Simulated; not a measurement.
A junction of MgSe and AgCl (rock salt type) with the (001) plane, the lattice of AgCl, plain interfaces has a valence offset of -1.10 eV and a conduction offset of -1.11 eV (AgCl less MgSe; cell of 6/6 layers).

Plane-wave PAW runs of the program at 420 eV without spin–orbit coupling: superlattices relaxed at PBE give the line-up of the potential, and HSE06 the edges of the strained bulks, on coarser meshes and at the points of PBE's edges. Conduction edges are the lowest valleys, and lattices are PBE's, which mostly lie over measured ones. Materials are held in the type named, stable or not, and perovskites are cubic and untilted by symmetry.

The pair is picked from cases where an offset moves by 0.05 eV or more; larger jumps than 0.2 eV per 1 % of strain, or 0.6 eV, are left out as doubtful line-ups.

Task: How do they change on going to the lattice of MgSe, all else kept?

Result: The valence offset moves by +0.29 eV to -0.81 eV, and the conduction offset stays within 0.05 eV, at -1.16 eV.
